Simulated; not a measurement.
free sheet of monolayer 1T SnSe2: Sn16Se32, 3 atomic planes, area 207 Å², cell height 16.2 Å with vacuum; both faces free, started from the relaxed sheet, in-plane cell fixed at 1.000 times the relaxed lattice. Level of theory: PBE, large-core Se (plane waves, PAW). Mean temperature 851 K, 4.7 ps sampled after 2.4 ps of Langevin dynamics; k-points: Γ only; no spin polarisation or spin-orbit coupling.

| plane (from the bottom) | atoms | start height (Å) | mean height (Å) | spread of site heights (Å) | rms motion, normal (Å) | rms motion, in plane (Å) | in-plane shift from the start (Å) | coordination |
|---|---|---|---|---|---|---|---|---|
| 1 | Se16 | -1.60 | -1.70 | 0.54 | 0.48 | 0.30 | 0.35 | 2.7 |
| 2 | Sn16 | 0.00 | 0.00 | 0.70 | 0.54 | 0.20 | 0.17 | 5.3 |
| 3 | Se16 | 1.60 | 1.70 | 0.51 | 0.43 | 0.33 | 0.42 | 2.6 |

- outer plane spacing: 1.70 Å against 1.60 Å at the start (+6 %)
- normal motion of the outer planes over that of the middle: 0.8
- in-plane diffusion: none seen within 4.7 ps
- coordination in the top plane: 1-fold 10 %, 2-fold 20 %, 3-fold 70 %
- mean vibrational (phonon) frequency: 3.6 THz

A denser in-plane k-mesh moves the forces of one frame by 0.07 eV/Å rms. Bonds are counted up to Se-Sn 3.31 Å; heights count from the centre of mass.
